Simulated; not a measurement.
## How the smallest direct gap on the k points sampled of wurtzite BN (high-pressure phase) moves with the method

No measured value is used here.

| level (code) | value (eV) |
|---|---|
| PBE | 8.36 |
| r²SCAN | 9.06 |
| B3LYP (VWN-RPA form) | 10.49 |
| Hartree–Fock | (withheld) |
| G0W0@HSE06 | 11.15 |

Question: Some entries are withheld; supply them.

Answer: 
- Hartree–Fock, value (eV): 18.69

At these levels the smallest gap is indirect and lower: PBE 5.22, r²SCAN 5.77, B3LYP (VWN-RPA form) 7.28, Hartree–Fock 14.46, G0W0@HSE06 7.72 eV. Computed values are for a static lattice.  G0W0@HSE06: GW on a hybrid start was not checked against another program. G0W0@HSE06: the correction to the complete basis was taken at k points off the band edges. Values are at published cells, not relaxed at each level; the cell used for G0W0@HSE06 is slightly larger than the one shared by the other levels. Cutoffs and k meshes differ between the levels. The program's density-functional and Hartree–Fock values are scalar-relativistic unless marked +SOC, with PAW data made under PBE.
